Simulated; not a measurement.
# GaP: response to strain

Take GaP in the zinc blende structure (space group F-43m, No. 216; a = 5.391 Å) as the base. Axes: x, y, z lie along the cube axes.

Strains are applied to the cell and any free atomic positions relax; under biaxial strain the out-of-plane vector relaxes too.

Calculations: LDA (PAW; 420 eV plane waves; spin-orbit coupling left out).

Candidates:
(a) biaxial strain +0.42 %, plane normal [111], relaxed out of plane
(b) biaxial strain +2.50 %, plane normal [111], relaxed out of plane
(c) biaxial strain −0.83 %, plane normal [111], relaxed out of plane

Problem. Order them by out-of-plane strain, lowest first.

Solution. (b) biaxial strain +2.50 %, plane normal [111], relaxed out of plane (-1.11 %), (a) biaxial strain +0.42 %, plane normal [111], relaxed out of plane (-0.20 %), (c) biaxial strain −0.83 %, plane normal [111], relaxed out of plane (+0.39 %)

Whether these cells are dynamically stable was not tested.
